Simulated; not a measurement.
Start of a relaxation of Au-slab on hBN (a run towards one local minimum of the spacing) (the planes next to the gap being B/N below and Au above; layers strained to one cell):

```xyz
20
Lattice="5.0176 0.0000 0.0000 -2.5088 4.3454 0.0000 0.0000 0.0000 28.2010" Properties=species:S:1:pos:R:3 pbc="T T T"
B      0.0000     1.4485     9.0000
B     -1.2544     3.6212     9.0000
B      2.5088     1.4485     9.0000
B      1.2544     3.6212     9.0000
N      1.2544     0.7242     9.0000
N      0.0000     2.8969     9.0000
N      3.7632     0.7242     9.0000
N      2.5088     2.8969     9.0000
Au     0.0000     0.0000    12.1000
Au     0.0000     2.8969    12.1000
Au     2.5088     1.4485    12.1000
Au     1.6725     2.8969    14.4671
Au     4.1814     1.4485    14.4671
Au    -0.8363     4.3454    14.4671
Au     3.3451     0.0000    16.8343
Au     3.3451     2.8969    16.8343
Au     0.8363     1.4485    16.8343
Au     0.0000     0.0000    19.2014
Au     0.0000     2.8969    19.2014
Au     2.5088     1.4485    19.2014
```

All values below come from PBE+D3(BJ) (plane waves to 420 eV, PAW). No spin–orbit coupling. Its k-point mesh 9×9×1, Fermi–Dirac width 0.05 eV. A dipole correction is on.

Held fixed: the whole cell; x and y of atoms 15, 16, 17, 18, 19, 20 are held; free forces relaxed under 0.012 eV/Å.

Problem. What does it relax into, and how much energy is released?

Solution. The energy falls by 0.081 eV, and the end has space group P3, which the start had and the run cannot lower; the largest move of an atom within the cell is 0.169 Å (N8).

```xyz
20
Lattice="5.0176 0.0000 0.0000 -2.5088 4.3454 0.0000 0.0000 0.0000 28.2010" Properties=species:S:1:pos:R:3 pbc="T T T"
B      0.0000     1.4476     8.8411
B     -1.2551     3.6216     8.8411
B      2.5088     1.4485     8.8421
B      1.2551     3.6216     8.8411
N      1.2542     0.7241     8.8307
N      0.0000     2.8969     8.8426
N      3.7634     0.7241     8.8307
N      2.5088     2.8972     8.8307
Au     0.0000     0.0000    12.1593
Au     0.0000     2.8969    12.1443
Au     2.5088     1.4485    12.1501
Au     1.6712     2.8958    14.5733
Au     4.1811     1.4502    14.5733
Au    -0.8346     4.3448    14.5733
Au     3.3451     0.0000    16.9423
Au     3.3451     2.8969    16.9423
Au     0.8363     1.4485    16.9423
Au     0.0000     0.0000    19.3699
Au     0.0000     2.8969    19.3687
Au     2.5088     1.4485    19.3691
```
